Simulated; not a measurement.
All values below come from PBE (plane waves to 420 eV, PAW).

Planar average of the electrostatic potential across the slab, in eV from the Fermi level, for F on the 1x1 (111) surface of fcc Ag, one in a 3x3 cell, started at the site 'top Ag':

```json
[
 {"z (Å)": "5.30", "V (eV)": "4.46"},
 {"z (Å)": "5.59", "V (eV)": "4.46"},
 {"z (Å)": "5.89", "V (eV)": "4.46"},
 {"z (Å)": "6.18", "V (eV)": "4.46"},
 {"z (Å)": "6.48", "V (eV)": "4.45"},
 {"z (Å)": "6.77", "V (eV)": "4.44"},
 {"z (Å)": "7.07", "V (eV)": "4.41"},
 {"z (Å)": "7.36", "V (eV)": "4.35"},
 {"z (Å)": "7.66", "V (eV)": "4.22"},
 {"z (Å)": "7.95", "V (eV)": "3.96"},
 {"z (Å)": "8.24", "V (eV)": "3.40"},
 {"z (Å)": "8.54", "V (eV)": "2.17"},
 {"z (Å)": "8.83", "V (eV)": "-1.00"},
 {"z (Å)": "9.13", "V (eV)": "-6.22"},
 {"z (Å)": "9.42", "V (eV)": "-10.56"},
 {"z (Å)": "9.72", "V (eV)": "-11.98"},
 {"z (Å)": "10.01", "V (eV)": "-9.95"},
 {"z (Å)": "10.31", "V (eV)": "-5.34"},
 {"z (Å)": "10.60", "V (eV)": "-0.60"},
 {"z (Å)": "10.89", "V (eV)": "0.97"},
 {"z (Å)": "11.19", "V (eV)": "-1.06"},
 {"z (Å)": "11.48", "V (eV)": "-5.96"},
 {"z (Å)": "11.78", "V (eV)": "-10.39"},
 {"z (Å)": "12.07", "V (eV)": "-12.08"},
 {"z (Å)": "12.37", "V (eV)": "-10.32"},
 {"z (Å)": "12.66", "V (eV)": "-5.85"},
 {"z (Å)": "12.96", "V (eV)": "-0.97"},
 {"z (Å)": "13.25", "V (eV)": "0.93"},
 {"z (Å)": "13.54", "V (eV)": "-0.92"},
 {"z (Å)": "13.84", "V (eV)": "-5.79"},
 {"z (Å)": "14.13", "V (eV)": "-10.28"},
 {"z (Å)": "14.43", "V (eV)": "-12.07"},
 {"z (Å)": "14.72", "V (eV)": "-10.43"},
 {"z (Å)": "15.02", "V (eV)": "-6.02"},
 {"z (Å)": "15.31", "V (eV)": "-1.11"},
 {"z (Å)": "15.61", "V (eV)": "0.94"},
 {"z (Å)": "15.90", "V (eV)": "-0.70"},
 {"z (Å)": "16.19", "V (eV)": "-5.47"},
 {"z (Å)": "16.49", "V (eV)": "-10.04"},
 {"z (Å)": "16.78", "V (eV)": "-11.99"},
 {"z (Å)": "17.08", "V (eV)": "-10.48"},
 {"z (Å)": "17.37", "V (eV)": "-6.09"},
 {"z (Å)": "17.67", "V (eV)": "-0.83"},
 {"z (Å)": "17.96", "V (eV)": "2.40"},
 {"z (Å)": "18.26", "V (eV)": "3.61"},
 {"z (Å)": "18.55", "V (eV)": "3.86"},
 {"z (Å)": "18.84", "V (eV)": "4.08"},
 {"z (Å)": "19.14", "V (eV)": "4.54"},
 {"z (Å)": "19.43", "V (eV)": "5.17"},
 {"z (Å)": "19.73", "V (eV)": "5.47"},
 {"z (Å)": "20.02", "V (eV)": "5.55"},
 {"z (Å)": "20.32", "V (eV)": "5.57"},
 {"z (Å)": "20.61", "V (eV)": "5.58"},
 {"z (Å)": "20.91", "V (eV)": "5.59"},
 {"z (Å)": "21.20", "V (eV)": "5.59"},
 {"z (Å)": "21.49", "V (eV)": "5.59"},
 {"z (Å)": "21.79", "V (eV)": "5.59"},
 {"z (Å)": "22.08", "V (eV)": "5.59"},
 {"z (Å)": "22.38", "V (eV)": "5.59"},
 {"z (Å)": "22.67", "V (eV)": "5.59"},
 {"z (Å)": "22.97", "V (eV)": "5.59"},
 {"z (Å)": "23.26", "V (eV)": "5.59"}
]
```

Slab: 37 atoms, 7.1 Å thick at the start under the adsorbate (thin: gaps and levels are the slab's own); k 4x4x1, smearing 0.1 eV, dipole-corrected; 18 atoms held, the rest relaxed; start symmetry kept, larger cells not searched; no spin, no spin-orbit, no U, no dispersion correction. At the end it is bonded to Ag. In PBE it is, or lies within 0.03 eV of, the lowest of the starts that converged.

The surface cell has an area of 67.07 Å². What dipole along the normal does the step between the two vacuum levels imply?

the top vacuum level lies 1.12 eV above the bottom one; p = −ε₀ A ΔV (ε₀ = 0.005526 e/(V·Å)) gives -0.42 e·Å a cell.
